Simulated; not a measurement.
```yaml
crystal:
  lattice:
    - [2.92893, 0.00000, 0.00000]
    - [-1.46447, 2.53653, 0.00000]
    - [0.00000, 0.00000, 28.86136]
  atoms:
    - { symbol: Ag, position: [0.00000, 0.00000, 0.00000] }
    - { symbol: Ag, position: [0.33333, 0.66667, 0.08323] }
    - { symbol: Ag, position: [0.00000, 0.00000, 0.16662] }
    - { symbol: Ag, position: [0.33333, 0.66667, 0.25000] }
    - { symbol: Ag, position: [0.00000, 0.00000, 0.33338] }
    - { symbol: Ag, position: [0.33333, 0.66667, 0.41677] }
    - { symbol: Ag, position: [0.00000, 0.00000, 0.50000] }
    - { symbol: Ag, position: [0.66667, 0.33333, 0.58323] }
    - { symbol: Ag, position: [0.00000, 0.00000, 0.66662] }
    - { symbol: Ag, position: [0.66667, 0.33333, 0.75000] }
    - { symbol: Ag, position: [0.00000, 0.00000, 0.83338] }
    - { symbol: Ag, position: [0.66667, 0.33333, 0.91677] }
```

All values below come from PBE (plane waves to 420 eV, PAW). No spin–orbit coupling. Its k-point mesh 27×27×4, Fermi–Dirac width 0.1 eV.

Task: This stack holds a planar fault. Which, and does it raise or lower the energy against the unfaulted parent?

Result: 2 × I1 fault in 2H of Ag (in a parent form that need not be the stable one), layers chhhhhchhhhh; each lowers the energy slightly against perfect 2H (a small negative fault energy).
